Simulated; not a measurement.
For MgF2 (Pa-3, No. 205, 12 atoms in the cell; start mp-1746; a measured phase of this formula has another space group), LDA (PAW) gives:

equilibrium lattice constant a: 4.868 Å
cohesive energy: 5.46 eV/atom
band gap: 7.10 eV

What does r²SCAN (plane waves, PAW) give for the same quantities?


- lattice constant a: 4.935 Å (grows by 1.4 %)
- cohesive energy: 4.93 eV/atom (drops by 0.53 eV/atom)
- band gap: 8.03 eV (grows by 0.93 eV)

Changes are worked out from the printed values.

Unless a cell is named, each level is at its own relaxed cell (LDA 9.61, r²SCAN 10.02 Å³/atom).

Density-functional gaps are differences of (generalised) Kohn–Sham levels.

Caveats: the relaxation could not lower the start's symmetry, so the cell can be a saddle point above a distorted one (LDA, r²SCAN). The program's density-functional and Hartree–Fock values are scalar-relativistic unless marked +SOC, with PAW data made under PBE.

A start named mp-… is a Materials Project structure, which need not be a measured phase.
